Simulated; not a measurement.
The reference is ZnSiP2 in the chalcopyrite structure (space group I-42d, No. 122).

```yaml
crystal:
  lattice:
    - [-2.70926, 2.70926, 5.26983]
    - [2.70926, -2.70926, 5.26983]
    - [2.70926, 2.70926, -5.26983]
  atoms:
    - { symbol: Zn, position: [0.00000, 0.00000, 0.00000] }
    - { symbol: Zn, position: [0.75000, 0.25000, 0.50000] }
    - { symbol: Si, position: [0.50000, 0.50000, 0.00000] }
    - { symbol: Si, position: [0.25000, 0.75000, 0.50000] }
    - { symbol: P, position: [0.87500, 0.85768, 0.48268] }
    - { symbol: P, position: [0.14232, 0.62500, 0.01732] }
    - { symbol: P, position: [0.37500, 0.39232, 0.51732] }
    - { symbol: P, position: [0.60768, 0.12500, 0.98268] }
```

Cartesian axes are those of the cell as printed.

Calculations: DFT with PBE, PAW potentials and a 420 eV plane-wave cutoff, no spin-orbit coupling.

Base values:

```
Quantity                              Result
---------------------  ---------------------
Valence-band top at Γ  0.00, -0.13, -0.13 eV
```

Modification: the cell is compressed by 2.25 % along x with no lateral relaxation, atoms relaxed at fixed cell.

Q: Estimate the effect on the valence-band top at Γ and energy relative to the base.

A: The valence-band top at Γ (three highest levels, from the VBM) changes from 0.00, -0.13, -0.13 eV to 0.00, -0.01, -0.15 eV; the energy rises by 4.2 meV/atom.

The levels and masses belong to the bands next to the band gap. The cells carry an imposed strain or load. Stability against distortions was not tested.
